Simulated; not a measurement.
Structures of equal composition on the (100) surface of silicon: 1 pair of surface atoms bonded, no caps; unpaired: 0 pairs of surface atoms bonded, no caps. The slabs share one bottom face, and each structure is named by its start. These are constructed structures in small cells; real faces may alloy, dewet or reconstruct in larger ones, and not all known structures of the face are among them. Slabs of 20 Si and 2 H atoms, Fermi-Dirac smearing of 0.025 eV. Bottom of the slabs: built like the top, H on every dangling bond, free. Relaxed from the named starts with such symmetry as they have, on meshes of like density; energies extrapolated to zero smearing; spin only where a row says so; no spin-orbit coupling, no U. Neither run here is spin-polarised.

The numbers are results of PBE (plane waves to 420 eV, PAW), not measurements.

Q: Order them by energy per 1x1 cell (lowest first) at the level PBE.

A: 1 pair of surface atoms bonded, no caps (0.000 eV), unpaired: 0 pairs of surface atoms bonded, no caps (0.077 eV (1 Si–Si bond formed), no gap on the mesh)

The unpaired start didn't stay unpaired: its surface atoms bonded as it relaxed. The 0.077 eV thus separates two paired states, the lower one with a gap on the mesh and the higher one without, and isn't the energy gained by pairing.
